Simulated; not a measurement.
The parent structure is GaAs in the zinc blende structure (space group F-43m, No. 216).

```
CELL_PARAMETERS angstrom
      0.00000     2.82951     2.82951
      2.82951     0.00000     2.82951
      2.82951     2.82951     0.00000
ATOMIC_POSITIONS crystal
  As 0.75000 0.75000 0.75000
  Ga 0.00000 0.00000 0.00000
```

The other end (x = 1) is GaP in the zinc blende structure (space group F-43m, No. 216): 20.11 Å³/atom, gap 1.45 eV.

Level of theory: PBEsol, no SOC.

Before the change:

The volume per atom is 22.65 Å³. The valence-band top at Γ is 0.00, 0.00, 0.00 eV.

Now apply this change: a fraction x = 0.25 of the As sites is given to P, ordered in a cell of 8 atoms (starting symmetry P-4m2) and fully relaxed.

Tabulated Pauling electronegativity and covalent radius: As 2.18, 1.19 Å; P 2.19, 1.07 Å.

Starting cell:

```
Ga4As3P
1.0
    0.00000    -2.80275    -2.80275
    0.00000    -2.80275     2.80275
  -11.21101     0.00000     0.00000
P As Ga
1 3 4
Direct
  0.50000   0.00000   0.62500
  0.00000   0.50000   0.37500
  0.50000   0.00000   0.12500
  0.00000   0.50000   0.87500
  0.00000   0.00000   0.00000
  0.50000   0.50000   0.75000
  0.00000   0.00000   0.50000
  0.50000   0.50000   0.25000
```

### Question
What happens to the volume per atom?

### Answer
The volume per atom drops by 0.67 Å³, from 22.65 Å³ to 21.98 Å³.

### Question
What happens to the valence-band top at Γ?

### Answer
The valence-band top at Γ (three highest levels, from the VBM) becomes 0.00, 0.00, -0.03 eV (base: 0.00, 0.00, 0.00 eV).

These are small ordered cells, not random alloys; other orderings at the same x differ. Whether these cells are dynamically stable was not tested.
